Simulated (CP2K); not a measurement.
Input and output of a self-consistent single point for SrTe (Fm-3m, 2 atoms in the cell) (CP2K)

Method: PBE, GPW, DZVP-MOLOPT-SR-GTH basis, GTH-PBE potentials (GTH_POTENTIALS) in CP2K.

Input:

```
&GLOBAL
  PROJECT srte
  RUN_TYPE ENERGY_FORCE
  PRINT_LEVEL LOW
&END GLOBAL
&FORCE_EVAL
  METHOD Quickstep
  STRESS_TENSOR ANALYTICAL
  &DFT
    BASIS_SET_FILE_NAME BASIS_MOLOPT
    POTENTIAL_FILE_NAME GTH_POTENTIALS
    &QS
      METHOD GPW
      EPS_DEFAULT 1E-10
    &END QS
    &MGRID
      CUTOFF 500
      REL_CUTOFF 50
      NGRIDS 5
    &END MGRID
    &SCF
      SCF_GUESS ATOMIC
      EPS_SCF 1E-6
      MAX_SCF 100
      ADDED_MOS 4
      &DIAGONALIZATION
        ALGORITHM STANDARD
      &END DIAGONALIZATION
      &MIXING
        METHOD BROYDEN_MIXING
        ALPHA 0.3
        NBUFFER 12
        BETA 1
      &END MIXING
      &SMEAR ON
        METHOD FERMI_DIRAC
        ELECTRONIC_TEMPERATURE [K] 116.05
      &END SMEAR
    &END SCF
    &KPOINTS
      SCHEME MONKHORST-PACK 9 9 9
    &END KPOINTS
    &XC
      &XC_FUNCTIONAL PBE
      &END XC_FUNCTIONAL
    &END XC
    &PRINT
      &MO
        EIGENVALUES T
        OCCUPATION_NUMBERS T
        NDIGITS 8
        FILENAME mo
        &EACH
          QS_SCF 0
        &END EACH
        ADD_LAST NUMERIC
      &END MO
      &MULLIKEN OFF
      &END MULLIKEN
    &END PRINT
  &END DFT
  &SUBSYS
    &CELL
      A 4.71780800 0.00000000 0.00000000
      B 2.35890400 4.08574200 0.00000000
      C 2.35890400 1.36191400 3.85207400
      PERIODIC XYZ
    &END CELL
    &COORD
      SCALED
      Sr       0.00000000     0.00000000     0.00000000
      Te       0.50000000     0.50000000     0.50000000
    &END COORD
    &KIND Sr
      BASIS_SET DZVP-MOLOPT-SR-GTH-q10
      POTENTIAL GTH-PBE-q10
    &END KIND
    &KIND Te
      BASIS_SET DZVP-MOLOPT-SR-GTH-q6
      POTENTIAL GTH-PBE-q6
    &END KIND
  &END SUBSYS
  &PRINT
    &FORCES ON
    &END FORCES
    &STRESS_TENSOR ON
    &END STRESS_TENSOR
  &END PRINT
&END FORCE_EVAL
```

Output, abridged:

```
 GLOBAL| Method name                                                        CP2K
 GLOBAL| Project name                                                       srte
 GLOBAL| Run type                                                   ENERGY_FORCE

 TOTAL NUMBERS AND MAXIMUM NUMBERS

  Total number of            - Atomic kinds:                                   2
                             - Atoms:                                          2
                             - Shell sets:                                     2
                             - Shells:                                        11
                             - Primitive Cartesian functions:                 11
                             - Cartesian basis functions:                     29
                             - Spherical basis functions:                     27

  Maximum angular momentum of- Orbital basis functions:                        2
                             - Local part of the GTH pseudopotential:          2
                             - Non-local part of the GTH pseudopotential:      4

 SCF PARAMETERS         Density guess:                                    ATOMIC
                        max_scf:                                             100
                        max_diis:                                              4
                        eps_scf:                                        1.00E-06
                        eps_diis:                                       1.00E-01
                        eps_eigval:                                     1.00E-05
                        level_shift [a.u.]:                             0.000000
                        added MOs                                         4    0
                        Mixing method:                            BROYDEN_MIXING
                                                charge density mixing in g-space
                        Smear method:                                FERMI_DIRAC
                        Electronic temperature [K]:                        116.0
                        Electronic temperature [a.u.]:                  3.68E-04
                        Accuracy threshold:                             1.00E-10
                        No outer SCF

 Extrapolation method: initial_guess

 Number of electrons:                                                         16
 Number of occupied orbitals:                                                  8
 Number of molecular orbitals:                                                12

 Number of orbital functions:                                                 27
 Number of independent orbital functions:                                     27

 SCF WAVEFUNCTION OPTIMIZATION

  Step     Update method      Time    Convergence         Total energy    Change
     1 NoMix/Diag. 0.30E+00      -     1.87201688       -39.1125848637 -3.91E+01
     2 Broy./Diag. 0.30E+00      -     0.03017447       -38.8559370090  2.57E-01
     3 Broy./Diag. 0.30E+00      -     0.08878569       -38.9303640736 -7.44E-02
     4 Broy./Diag. 0.30E+00      -     0.00354261       -39.0060240557 -7.57E-02
     5 Broy./Diag. 0.30E+00      -     0.00246445       -39.0176547276 -1.16E-02
     6 Broy./Diag. 0.30E+00      -     0.00020877       -39.0170214138  6.33E-04
     7 Broy./Diag. 0.30E+00      -     0.00013380       -39.0152465218  1.77E-03
     8 Broy./Diag. 0.30E+00      -     0.00006176       -39.0149398857  3.07E-04
     9 Broy./Diag. 0.30E+00      -     0.00003233       -39.0150735026 -1.34E-04
    10 Broy./Diag. 0.30E+00      -     0.00001037       -39.0152189732 -1.45E-04
    11 Broy./Diag. 0.30E+00      -     0.00000125       -39.0152492882 -3.03E-05
    12 Broy./Diag. 0.30E+00      -     0.00000017       -39.0152510043 -1.72E-06

  *** SCF run converged in    12 steps ***

  Electronic density on regular grids:        -15.9999999999        0.0000000001
  Core density on regular grids:               15.9999999974       -0.0000000026
  Total charge density on r-space grids:       -0.0000000025
  Total charge density g-space grids:          -0.0000000025

  Overlap energy of the core charge distribution:               0.00000000000000
  Self energy of the core charge distribution:                -76.43133524945873
  Core Hamiltonian energy:                                     16.55412690450157
  Hartree energy:                                              27.09106651537151
  Exchange-correlation energy:                                 -6.22910917472283
  Electronic entropic energy:                                  -0.00000000000000
  Fermi energy:                                                 0.16985016017846

  Total energy:                                               -39.01525100430847
  Total energy (extrapolated to T->0):                        -39.01525100430847

 ENERGY| Total FORCE_EVAL ( QS ) energy [hartree]            -39.015250696033590

 FORCES| Atomic forces [hartree/bohr]
 FORCES|   Atom     x               y               z               |f|
 FORCES|      1 -9.54819854E-16 -4.50907408E-15 -3.89879745E-15   6.03689089E-15
 FORCES|      2  1.82995659E-15 -1.34624790E-14 -2.38712855E-15   1.37943998E-14
 FORCES| Sum     8.75136733E-16 -1.79715531E-14 -6.28592601E-15
 FORCES| Total atomic force                                       1.90592615E-14

 STRESS| Analytical stress tensor [bar]
 STRESS|                        x                   y                   z
 STRESS|      x        8.64152911760E+03   1.02968821888E-01   7.28098263744E-02
 STRESS|      y        1.02968821888E-01   8.64137504878E+03   2.72203848224E-02
 STRESS|      z        7.28098263744E-02   2.72203848224E-02   8.64220093759E+03
 STRESS| 1/3 Trace                                             8.64170170132E+03
```

The run converged in 12 iterations.

The starting cell has typed, rounded lattice constants, without a prior relaxation at this level. Its lattice was rescaled by a random factor within 2.5 % of one. Values carry the incompleteness of an atom-centred basis.
